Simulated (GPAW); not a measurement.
Input and output of a self-consistent single point for BeO (P6_3mc, 8 atoms in the cell) (GPAW).

Level of theory: LDA (Perdew-Wang 92), GPAW PAW datasets LDA (gpaw-data 1.0.1) (plane waves; GPAW).

```yaml
crystal:
  lattice:
    - [2.71731, 0.00000, 0.00000]
    - [-1.35866, 2.35326, 0.00000]
    - [0.00000, 0.00000, 8.89578]
  atoms:
    - { symbol: Be, position: [0.00000, 0.00000, 0.00000] }
    - { symbol: Be, position: [0.00000, 0.00000, 0.50000] }
    - { symbol: Be, position: [0.66667, 0.33333, 0.75018] }
    - { symbol: Be, position: [0.33333, 0.66667, 0.25018] }
    - { symbol: O, position: [0.00000, 0.00000, 0.81216] }
    - { symbol: O, position: [0.00000, 0.00000, 0.31216] }
    - { symbol: O, position: [0.66667, 0.33333, 0.56329] }
    - { symbol: O, position: [0.33333, 0.66667, 0.06329] }
```

Reference input (self-consistent single point, DFT PBE, plane waves, GPAW PAW datasets PBE (gpaw-data 1.0.1)): mode = pw; ecut = 950 eV; xc = PBE; kpts = 14 14 4; mesh shift (steps) = 0 0 0; occupations.name = methfessel-paxton; occupations.width = 0.2 eV; occupations.order = 0; nbands = -12; convergence.forces = 0.001 eV/Å; symmetry.symmorphic = false; symmetry.tolerance = 0.0005. This run's input differs from it in these lines:

```diff
@@ -19,7 +19,7 @@
 calc = GPAW(mode=PW(950),
-            xc='PBE',
+            xc='LDA',
             kpts={'size': (14, 14, 4), 'gamma': True},
             occupations={'name': 'methfessel-paxton', 'width': 0.2, 'order': 0},
-            nbands=-12,
-            convergence={'forces': 0.001},
+            nbands=-4,
+            convergence={'forces': 0.001, 'bands': -2},
             symmetry={'symmorphic': False, 'tolerance': 0.0005},
```

Its files differ too (potentials: GPAW PAW datasets LDA (gpaw-data 1.0.1)).

Output, abridged:

```
     iter     time        total  log10-change:
                         energy   eigst   dens  force
iter:   1 --:--:--   -67.336747   +0.30
iter:   2 --:--:--   -66.371505   -1.02  -0.81
iter:   3 --:--:--   -63.493976   -0.43  -0.85
iter:   4 --:--:--   -63.440652   -2.04  -1.18
iter:   5 --:--:--   -63.370552   -2.33  -1.33
iter:   6 --:--:--   -63.392498   -2.77  -2.15
iter:   7 --:--:--   -63.357922   -2.10  -1.96
iter:   8 --:--:--   -63.365764   -2.87  -2.63
iter:   9 --:--:--   -63.357463c  -2.86  -2.25
iter:  10 --:--:--   -63.357520c  -4.35  -3.42
iter:  11 --:--:--   -63.357459c  -5.03  -3.22
iter:  12 --:--:--   -63.357459c  -5.99  -4.07c
iter:  13 --:--:--   -63.357459c  -6.29  -4.08c
iter:  14 --:--:--   -63.357459c  -6.27  -4.00c
iter:  15 --:--:--   -63.357458c  -6.54  -4.09c
iter:  16 --:--:--   -63.357459c  -6.89  -4.10c
iter:  17 --:--:--   -63.357459c  -8.27c -4.29c
iter:  18 --:--:--   -63.357459c  -8.06c -4.32c -3.81c
Converged after 18 iterations.

Dipole moment: (-0.000000, -0.000000, -3.170856) |e|*Ang

Energy contributions relative to reference atoms: (reference = -9684.386058)

Kinetic:        +57.470458
Potential:      -56.643986
External:        +0.000000
XC:             -64.874743
Entropy (-ST):   -0.000000
Local:           +0.690811
SIC:             +0.000000
--------------------------
Free energy:    -63.357459
Extrapolated:   -63.357459

Showing only first 2 kpts
 Kpt  Band  Eigenvalues  Occupancy
  0    14      4.04516    2.00000
  0    15      4.04517    2.00000
  0    16     11.22881    0.00000
  0    17     13.24562    0.00000

  1    14      4.00730    2.00000
  1    15      4.00731    2.00000
  1    16     11.43430    0.00000
  1    17     12.63774    0.00000

Fermi level: 6.02886

Gap: 7.184 eV
Transition (v -> c):
   [... lines left out ...]
  2 Be   -0.00000   -0.00000   -0.04663
  3 Be    0.00000    0.00000   -0.04663
  4 O     0.00000    0.00000    0.11130
  5 O    -0.00000    0.00000    0.11130
  6 O     0.00000    0.00000   -0.21179
  7 O    -0.00000   -0.00000   -0.21179

Stress tensor:
     0.061095     0.000000     0.000000
     0.000000     0.061095     0.000000
     0.000000     0.000000     0.070954
Stress (GPa, Voigt): [ 9.7886  9.7886 11.368   0.      0.      0.    ]
```

The run converged in 18 iterations. GPAW prints stress with tension positive. Against the reference run the largest force goes from 0.220 to 0.212 eV/Å.

At such cutoffs GPAW's stress carries a finite-basis (Pulay) error, which enters relaxed cells too; its log prints stress with tension positive.

The starting cell was generated: these elements placed on a structure prototype, without a prior relaxation; it need not be a known phase or ordering of this composition. Its lattice was rescaled by a random factor within 2.5 % of one.

Cost on one core of a shared machine: roughly 60 s.
